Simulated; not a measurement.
```
C
1.0
    0.00000     1.78500     1.78500
    1.78500     0.00000     1.78500
    1.78500     1.78500     0.00000
C
2
Direct
  0.00000   0.00000   0.00000
  0.25000   0.25000   0.25000
```

The numbers are results of PBE, finite-displacement electron-phonon coupling, linearised Boltzmann equation (plane waves, PAW, scalar-relativistic), not measurements. Condition of this run: measured lattice constant, not relaxed. Geometry: cell at a tabulated measured lattice constant.

**Question.** What phonon-limited electron drift mobility does this give at 300 K?

**Answer.** 1590 cm²/(V·s).

Scattering by harmonic phonons alone: no impurities, screening or carrier-carrier scattering, bands fixed at 0 K. From a coarser fine mesh the values given move by up to 5 %. The mesh was bound by memory.
